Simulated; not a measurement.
**Be2C: response to strain**

Consider Be2C (space group Fm-3m, No. 225; a = 4.328 Å).

Strains are applied to the cell and any free atomic positions relax.

Method: PBE/PAW, spin-orbit coupling left out.

```tsv
isotropic strain (%)	pressure (GPa)
-3	21.6
-2	13.6
-1.5	?
-1	6.4
-0.5	3.1
0	0.0
1	-5.7
2	-10.8
2.5	-13.1
```

Task: Fit P = P₀ − Bδ + Cδ² with δ = (1 + ε)³ − 1 to the rows shown and predict the withheld row.

Result: Least squares on the printed values gives P₀ = 0.0 GPa, B = 205 GPa, C = 475 GPa (largest residual 0.1 GPa); this predicts 10.0 GPa, and the run gives 9.9 GPa, in agreement.

Stability against distortions was not tested.
